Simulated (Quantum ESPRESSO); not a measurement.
Checking a run of Quantum ESPRESSO on InSb (F-43m, 2 atoms in the cell). The aim is a self-consistent single point with DFT, LDA (PZ), plane waves, GBRV 1.5 ultrasoft (LDA) pseudopotentials.

Cell that was meant: a = 4.5849 Å, b = 4.5849 Å, c = 4.5849 Å, α = 60.00°, β = 60.00°, γ = 60.00°.

Part of the input:

```fortran
    tstress = .true.,
/
&system
    ibrav = 1,
    celldm(1) = 12.252931280,
    nat = 2,
    ntyp = 2,
```

Log, with long lists cut:

```
     G-vector sticks info
     --------------------
     sticks:   dense  smooth     PW     G-vecs:    dense   smooth      PW
   [... lines left out ...]
        k(    2) = (   0.0000000   0.0000000   0.1666667), wk =   0.0555556
        k(    3) = (   0.0000000   0.0000000   0.3333333), wk =   0.0555556
   [... 29 lines left out ...]

     Dense  grid:    87703 G-vectors     FFT dimensions: (  60,  60,  60)

     Smooth grid:    62741 G-vectors     FFT dimensions: (  50,  50,  50)

     Initial potential from superposition of free atoms

     starting charge      25.5000, renormalised to      28.0000

     negative rho (up, down):  3.378E-05 0.000E+00
     Self-consistent Calculation

     iteration #  1     ecut=    40.00 Ry     beta= 0.50

     total energy              =    -315.78889655 Ry
     estimated scf accuracy    <       5.33454386 Ry

     iteration #  2     ecut=    40.00 Ry     beta= 0.50
     Minimization algorithm failed to find Fermi energy: reverting to bisection
     Possible cause: smearing is larger than the electronic band-gap.

     total energy              =    -317.16425371 Ry
     estimated scf accuracy    <       0.64666802 Ry

     iteration #  3     ecut=    40.00 Ry     beta= 0.50

     total energy              =    -317.32544782 Ry
     estimated scf accuracy    <       0.37675512 Ry

   [... 8 blocks of this kind left out ...]

     iteration # 12     ecut=    40.00 Ry     beta= 0.50

     total energy              =    -317.35939755 Ry
     estimated scf accuracy    <          5.3E-09 Ry

     iteration # 13     ecut=    40.00 Ry     beta= 0.50
     End of self-consistent calculation

     the Fermi energy is    -1.9723 ev

!    total energy              =    -317.35939755 Ry
     estimated scf accuracy    <          6.6E-11 Ry
     smearing contrib. (-TS)   =      -0.00176778 Ry
     internal energy E=F+TS    =    -317.35762977 Ry

     convergence has been achieved in  13 iterations

     Forces acting on atoms (cartesian axes, Ry/au):

     atom    1 type  1   force =     0.00662278    0.00662278    0.00662278
     atom    2 type  2   force =    -0.00662278   -0.00662278   -0.00662278

     Total force =     0.016222     Total SCF correction =     0.000042

          total   stress  (Ry/bohr**3)                   (kbar)     P=       -8.74
  -0.00005940  -0.00000141  -0.00000141           -8.74       -0.21       -0.21
  -0.00000141  -0.00005940  -0.00000141           -0.21       -8.74       -0.21
  -0.00000141  -0.00000141  -0.00005940           -0.21       -0.21       -8.74

   JOB DONE.
```

Problem. Is anything amiss in this input, and did it matter?

Solution. The run is not sound. The fault is the wrong Bravais lattice index (simple cubic typed for a centred lattice). The index decides the lattice vectors; simple cubic in place of a centred lattice gives a cell of another volume. To fix it, restore the lattice index. The run converged in 13 iterations without an error; against the sound input the free energy rises by 2.25 eV/atom, the pressure goes from -1.12 to -0.87 GPa and the largest force goes from 0.000 to 0.295 eV/Å.

An input that runs soundly differs in these lines (not the only fix; some lines may just follow from the change or write a value another way):
```diff
-    ibrav = 1,
+    ibrav = 2,
```

With that input, the run converged in 11 iterations: free energy E − TS -4322.4034 eV; Fermi level (on the code's own zero) 7.00 eV; pressure -1.12 GPa (DFT, LDA (PZ), plane waves, GBRV 1.5 ultrasoft (LDA) pseudopotentials).

On the sound input: the starting cell comes from a database of computed structures (which also holds hypothetical and non-ambient phases and stackings), without a prior relaxation at this level. Its lattice was rescaled by a random factor within 2.5 % of one. The run gives no clean gap (levels at the Fermi energy touch, overlap or are partly filled at this smearing), which alone does not show that the compound is a metal.
